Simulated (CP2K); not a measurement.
A self-consistent single point of Al₂ZnTe₄ (I-4, 7 atoms in the cell) with CP2K.

Computed with LDA (Pade form), GPW, DZVP-MOLOPT-SR-GTH basis, GTH-PADE potentials (GTH_POTENTIALS) (CP2K 2026.2).

The change in words: lattice scaled by 0.97. Reference geometry:
```yaml
crystal:
  lattice:
    - [7.20172, 0.00000, 0.00000]
    - [2.31473, 6.81959, 0.00000]
    - [-4.75823, -3.40980, 4.19492]
  atoms:
    - { symbol: Al, position: [0.25000, 0.75000, 0.50000] }
    - { symbol: Al, position: [0.50000, 0.50000, 0.00000] }
    - { symbol: Zn, position: [0.00000, 0.00000, 0.00000] }
    - { symbol: Te, position: [0.62731, 0.13188, 0.02299] }
    - { symbol: Te, position: [0.86812, 0.89111, 0.49543] }
    - { symbol: Te, position: [0.10889, 0.60432, 0.97701] }
    - { symbol: Te, position: [0.39568, 0.37269, 0.50457] }
```

Reference input (self-consistent single point, DFT LDA (Pade form), GPW, DZVP-MOLOPT-SR-GTH basis, GTH-PADE potentials (GTH_POTENTIALS)): CUTOFF = 600 Ry; REL_CUTOFF = 50 Ry; KPOINTS/SCHEME = MONKHORST-PACK 4 4 4; XC_FUNCTIONAL = PADE; Al/BASIS_SET = DZVP-MOLOPT-SR-GTH-q3; Al/POTENTIAL = GTH-PADE-q3; Zn/BASIS_SET = DZVP-MOLOPT-SR-GTH-q12; Zn/POTENTIAL = GTH-PADE-q12; Te/BASIS_SET = DZVP-MOLOPT-SR-GTH-q6; Te/POTENTIAL = GTH-PADE-q6; METHOD = GPW; EPS_DEFAULT = 1e-10. This run's input differs from it in these lines:

```diff
@@ -59,5 +59,5 @@
     &CELL
-      A 7.20172500 0.00000000 0.00000000
-      B 2.31473300 6.81959300 0.00000000
-      C -4.75822900 -3.40979700 4.19492400
+      A 6.98567300 0.00000000 0.00000000
+      B 2.24529200 6.61500500 0.00000000
+      C -4.61548200 -3.30750300 4.06907600
       PERIODIC XYZ
```

Output (repeated stretches shortened):

```
 SCF WAVEFUNCTION OPTIMIZATION

  Step     Update method      Time    Convergence         Total energy    Change
     1 NoMix/Diag. 0.30E+00      -     1.53181616       -98.1359597837 -9.81E+01
     2 Broy./Diag. 0.30E+00      -     0.03229114       -98.1735141821 -3.76E-02
     3 Broy./Diag. 0.30E+00      -     0.05452789       -97.7768703113  3.97E-01
     4 Broy./Diag. 0.30E+00      -     0.04951404       -97.5117038580  2.65E-01
     5 Broy./Diag. 0.30E+00      -     0.00773337       -97.5899128238 -7.82E-02
     6 Broy./Diag. 0.30E+00      -     0.00363496       -97.6846760721 -9.48E-02
   [... 7 lines left out ...]
    14 Broy./Diag. 0.30E+00      -     0.00002678       -97.6882008647  9.66E-05
    15 Broy./Diag. 0.30E+00      -     0.00000125       -97.6881930034  7.86E-06
    16 Broy./Diag. 0.30E+00      -     0.00000412       -97.6881846898  8.31E-06
    17 Broy./Diag. 0.30E+00      -     0.00000089       -97.6881854754 -7.86E-07
  *** SCF run converged in    17 steps ***

  Overlap energy of the core charge distribution:               0.00000002644791
  Self energy of the core charge distribution:               -161.58043367181011
  Core Hamiltonian energy:                                     42.14698819626453
  Hartree energy:                                              39.48042125146456
  Exchange-correlation energy:                                -17.73516127774754

  Total energy:                                               -97.68818547538065

                     Mulliken Population Analysis

 #  Atom  Element  Kind  Atomic population                           Net charge
       1     Al       1          3.053685                             -0.053685
       2     Al       1          3.023964                             -0.023964
   [... lines left out ...]

 STRESS| Analytical stress tensor [bar]
 STRESS|                        x                   y                   z
 STRESS|      x        6.62053039972E+04  -6.98280909964E+02  -8.61141689573E-02
 STRESS|      y       -6.98280909964E+02   6.66793303226E+04  -1.33447010694E-02
 STRESS|      z       -8.61141689573E-02  -1.33447010694E-02   6.71796086904E+04
 STRESS| 1/3 Trace                                             6.66880810034E+04
```

The run converged in 17 iterations. Against the reference run the free energy goes up by 55.0 meV/atom, the pressure goes from 0.66 to 6.67 GPa, the largest force goes from 0.300 to 0.847 eV/Å and the gap on the mesh goes from 1.941 to 1.874 eV.

The starting cell comes from a database of computed structures (which also holds hypothetical and non-ambient phases and stackings), without a prior relaxation at this level. Its lattice was rescaled by a random factor within 2.5 % of one. For this run, on top of that: lattice scaled by 0.97. Spin-orbit coupling is off. Values carry the incompleteness of an atom-centred basis.

Cost on one core of a shared machine: roughly 2 min.
